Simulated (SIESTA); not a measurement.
Worked example: self-consistent single point of NaAu₂ (R3m, 6 atoms in the cell) in SIESTA.

Method of the run: GGA PBEsol, numerical atomic orbitals DZP, PseudoDojo PBEsol standard norm-conserving potentials (rewritten from UPF to PSML) in SIESTA.

The change in words: lattice scaled by 0.98; kgrid.MonkhorstPack: 4 4 4 → 14 14 14; ElectronicTemperature: 100 meV → 50 meV. Reference geometry:
```xyz
6
Lattice="0.0000 3.9329 3.9329 3.9329 0.0000 3.9329 3.9329 3.9329 0.0000" Properties=species:S:1:pos:R:3 pbc="T T T"
Na     5.9282     5.9282     5.9282
Na     3.9329     3.9329     3.9329
Au     2.9497     0.9832     2.9497
Au     0.9832     0.9832     0.9832
Au     0.9832     2.9497     2.9497
Au     2.9497     2.9497     0.9832
```

Reference input (self-consistent single point, DFT, GGA PBEsol, numerical atomic orbitals DZP, PseudoDojo PBEsol standard norm-conserving potentials (rewritten from UPF to PSML)): XC.functional = GGA; XC.authors = PBEsol; potentials = PseudoDojo PBEsol standard; PAO.BasisSize = DZP; PAO.EnergyShift = 0.01 Ry; MeshCutoff = 400 Ry; kgrid.MonkhorstPack = 4 4 4; OccupationFunction = FD; ElectronicTemperature = 100 meV; MaxSCFIterations = 150; SCF.Mixer.Method = Pulay; SCF.Mixer.Weight = 0.25. This run's input differs from it in these lines:

```diff
@@ -10,7 +10,7 @@
 %endblock ChemicalSpeciesLabel
-LatticeConstant              5.561929 Ang
+LatticeConstant              5.450690 Ang
 %block LatticeVectors
-     0.000000000    0.707106833    0.707106833
-     0.707106833    0.000000000    0.707106833
-     0.707106833    0.707106833    0.000000000
+     0.000000000    0.707106807    0.707106807
+     0.707106807    0.000000000    0.707106807
+     0.707106807    0.707106807    0.000000000
 %endblock LatticeVectors
@@ -32,8 +32,8 @@
 %block kgrid.MonkhorstPack
-    4   0   0  0.0
-    0   4   0  0.0
-    0   0   4  0.0
+   14   0   0  0.0
+    0  14   0  0.0
+    0   0  14  0.0
 %endblock kgrid.MonkhorstPack
 OccupationFunction           FD
-ElectronicTemperature        100.0 meV
+ElectronicTemperature        50.0 meV
```

Output (repeated stretches shortened):

```
        iscf     Eharris(eV)        E_KS(eV)     FreeEng(eV)     dDmax    Ef(eV) dHmax(eV)
   scf:    1   -18396.720324   -18486.293443   -18486.328305  1.397762 -0.477383 20.437215
   scf:    2   -18542.456746   -18523.640390   -18523.655398  0.905972 -2.236651  3.703056
   scf:    3   -18525.291696   -18524.688890   -18524.703127  0.107313 -2.519308  1.548679
   scf:    4   -18524.693483   -18524.733627   -18524.746776  0.084814 -2.659171  0.576445
   scf:    5   -18524.763321   -18524.763472   -18524.776914  0.028057 -2.597494  0.145427
   scf:    6   -18524.766058   -18524.765107   -18524.778552  0.006363 -2.621177  0.032072
   scf:    7   -18524.765035   -18524.765156   -18524.778568  0.001990 -2.626345  0.025050
   scf:    8   -18524.765230   -18524.765212   -18524.778632  0.001265 -2.624837  0.000793
   scf:    9   -18524.765211   -18524.765212   -18524.778632  0.000029 -2.624801  0.000135
   scf:   10   -18524.765212   -18524.765212   -18524.778632  0.000006 -2.624790  0.000011
SCF Convergence by DM+H criterion
max |DM_out - DM_in|         :     0.0000055410
max |H_out - H_in|      (eV) :     0.0000107291
SCF cycle converged after 10 iterations

Using DM_out to compute the final energy and forces

siesta: E_KS(eV) =           -18524.7652

siesta: E_KS - E_eggbox =    -18524.7652

siesta: Atomic forces (eV/Ang):
     1   -0.062971   -0.062971   -0.062971
     2    0.013664    0.013664    0.013664
     3    0.013780    0.026044    0.013780
     4   -0.004372   -0.004372   -0.004372
     5    0.026044    0.013780    0.013780
     6    0.013780    0.013780    0.026044
   Tot   -0.000074   -0.000074   -0.000074
   Max    0.062971
   Res    0.029522    sqrt( Sum f_i^2 / 3N )
   Max    0.062971    constrained

   [... lines left out ...]
siesta: FreeEng =    -18524.778632
   [... lines left out ...]
siesta:    -0.017588   -0.000198   -0.000198
siesta:    -0.000198   -0.017588   -0.000198
siesta:    -0.000198   -0.000198   -0.017588

siesta: Cell volume =        114.508967 Ang**3

siesta: Pressure (static):
siesta:                Solid            Molecule  Units
siesta:           0.00019155          0.00021176  Ry/Bohr**3
siesta:           0.01758774          0.01944268  eV/Ang**3
siesta:          28.17866898         31.15060413  kBar
```

The run converged in 10 iterations. Against the reference run the free energy is nearly the same (within 1 meV/atom), the pressure goes from -3.25 to 2.82 GPa and the largest force goes from 0.095 to 0.109 eV/Å.

The starting cell comes from a database of computed structures (which also holds hypothetical and non-ambient phases and stackings), without a prior relaxation at this level. Its lattice was rescaled by up to half a per cent. One atom was moved a little off its site on purpose. For this run, on top of that: lattice scaled by 0.98. Values carry the incompleteness of an atom-centred basis.

Cost on one core of a shared machine: roughly 2 min.
